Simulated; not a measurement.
A structure of fcc Cu (0 0 1) on polar orthorhombic HfO2 (1 0 0) (film strained to the substrate, started from cuts of the bulks and a machine-learned relaxation; slabs Hf10O22 and Cu24, which can lie off the formulas) off equilibrium:

```
CELL_PARAMETERS angstrom
      5.10122     0.00000     0.02450
      0.00000     5.06908    -0.00510
      0.98198     2.08647    25.44498
ATOMIC_POSITIONS crystal
  Hf 0.29729 0.21340 0.08606
  Hf 0.77119 0.15267 0.17832
  Hf 0.82289 0.66809 0.07985
  Hf 0.26240 0.62092 0.19358
  O  0.11772 0.95864 0.15447
  O  0.63735 0.99398 0.10489
  O  0.60326 0.82125 0.21404
  O  0.13520 0.90840 0.04952
  O  0.55407 0.48002 0.04004
  O  0.05311 0.41701 0.02972
  O  0.03923 0.44750 0.13155
  O  0.53227 0.44084 0.14216
  Hf 0.23457 0.11074 0.29755
  Hf 0.71666 0.07235 0.38744
  Hf 0.73826 0.58474 0.28355
  Hf 0.21761 0.53924 0.40269
  O  0.06747 0.87201 0.36641
  O  0.57732 0.89605 0.31962
  O  0.55241 0.73546 0.42671
  O  0.09114 0.79952 0.26090
  O  0.49083 0.33789 0.24512
  O  0.99449 0.33685 0.23256
  O  0.96923 0.35676 0.33568
  O  0.46741 0.35850 0.34817
  Hf 0.22733 0.01977 0.50081
  Hf 0.70000 0.47524 0.49493
  O  0.52203 0.77625 0.53227
  O  0.04979 0.69299 0.47606
  O  0.46575 0.24343 0.44871
  O  0.96464 0.24894 0.43831
  O  0.92753 0.19655 0.54009
  O  0.41911 0.27822 0.54891
  Cu 0.27208 0.42739 0.68318
  Cu 0.76870 0.42929 0.68257
  Cu 0.27276 0.92795 0.68284
  Cu 0.76915 0.93015 0.68510
  Cu 0.01490 0.72942 0.61459
  Cu 0.51456 0.67872 0.60969
  Cu 0.07453 0.23583 0.61007
  Cu 0.58202 0.16994 0.61301
  Cu 0.23646 0.36996 0.82764
  Cu 0.73775 0.36979 0.82720
  Cu 0.23691 0.86742 0.82695
  Cu 0.73743 0.86621 0.82741
  Cu 0.00563 0.64717 0.75496
  Cu 0.50405 0.64683 0.75562
  Cu 0.00553 0.14851 0.75565
  Cu 0.50368 0.14864 0.75585
  Cu 0.21125 0.27558 0.96600
  Cu 0.71187 0.32276 0.97399
  Cu 0.19856 0.77559 0.97742
  Cu 0.69587 0.83131 0.96740
  Cu 0.97087 0.59033 0.89996
  Cu 0.46710 0.59238 0.90025
  Cu 0.96612 0.08666 0.89874
  Cu 0.46670 0.09224 0.89887
```

These are PBE (plane waves to 420 eV, PAW) values and carry that method's errors. No spin–orbit coupling; the runs are not spin-polarised. Its k-point mesh 5×5×1, Fermi–Dirac width 0.05 eV.

What forces act on the atoms (eV/Å, in the order given), and what is the pressure?


```
atom      Fx      Fy      Fz
----  ------  ------  ------
Hf1   -0.103   0.034   0.060
Hf2   -0.040   0.005   0.269
Hf3    0.229  -0.014   0.247
Hf4   -0.075  -0.021   0.109
O5     0.041   0.037  -0.083
O6    -0.045  -0.027  -0.069
O7     0.046  -0.066  -0.016
O8    -0.028  -0.145  -0.213
O9     0.136   0.156  -0.625
O10    0.107  -0.169  -0.580
O11    0.048  -0.009  -0.047
O12    0.085   0.008  -0.065
Hf13  -0.080   0.023  -0.115
Hf14  -0.059  -0.026  -0.115
Hf15  -0.079  -0.047   0.088
Hf16  -0.080   0.022  -0.202
O17    0.048   0.046   0.036
O18    0.032   0.001  -0.005
O19    0.039  -0.054   0.051
O20    0.027  -0.044  -0.007
O21    0.064  -0.060  -0.042
O22    0.073  -0.060  -0.016
O23    0.076   0.044   0.062
O24    0.087   0.045   0.001
Hf25   0.159   0.174  -0.021
Hf26  -0.042  -0.142   0.017
O27   -0.065   0.034   0.389
O28   -0.068   0.003   0.068
O29    0.016  -0.035   0.026
O30    0.062   0.003   0.075
O31    0.046  -0.108   0.284
O32   -0.053   0.002   0.337
Cu33   0.024  -0.011   0.122
Cu34   0.107  -0.028   0.050
Cu35   0.071   0.030   0.044
Cu36   0.137  -0.148   0.146
Cu37  -0.043  -0.068   0.193
Cu38  -0.034   0.148  -0.548
Cu39  -0.102  -0.050  -0.477
Cu40  -0.268   0.228  -0.330
Cu41  -0.007  -0.052  -0.043
Cu42  -0.017   0.001   0.030
Cu43   0.014   0.059   0.040
Cu44  -0.042   0.032  -0.083
Cu45  -0.019   0.027   0.094
Cu46  -0.010   0.004  -0.019
Cu47  -0.024  -0.003  -0.002
Cu48   0.006   0.009   0.039
Cu49  -0.227   0.341   0.508
Cu50  -0.045   0.121   0.328
Cu51  -0.132   0.187   0.394
Cu52  -0.120  -0.141  -0.104
Cu53   0.002  -0.033  -0.112
Cu54   0.011  -0.072  -0.091
Cu55  -0.066  -0.034   0.019
Cu56   0.182  -0.155  -0.094
```

Pressure: 1.74 GPa.
